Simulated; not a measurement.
Start from CdS in the zinc blende structure (space group F-43m, No. 216).

```
CdS
1.0
    0.00000     2.96333     2.96333
    2.96333     0.00000     2.96333
    2.96333     2.96333     0.00000
Cd S
1 1
Direct
  0.00000   0.00000   0.00000
  0.25000   0.25000   0.25000
```

Cartesian axes are those of the cell as printed.

All numbers come from PBE (plane waves to 420 eV, PAW, no SOC).

Strains are applied to the cell and any free atomic positions relax.

One change was made to it. Results:

The valence-band top at Γ (three highest levels, from the VBM) goes from 0.00, 0.00, 0.00 eV to 0.00, -0.01, -0.02 eV; the band gap shrinks by 0.01 eV, from 1.04 eV to 1.03 eV.

Problem. Name the change that was made.
A) tensor shear ε_xy = +1.71 %
B) tensor shear ε_xy = +2.00 %
C) tensor shear ε_xy = +1.43 %
D) tensor shear ε_xy = +0.29 %

Solution. D, tensor shear ε_xy = +0.29 %. For comparison, the band gap in the other runs: tensor shear ε_xy = +1.43 % gives 0.98 eV; tensor shear ε_xy = +1.71 % gives 0.97 eV; tensor shear ε_xy = +2.00 % gives 0.96 eV.

Stability against distortions was not tested.

The program is a first-principles code.
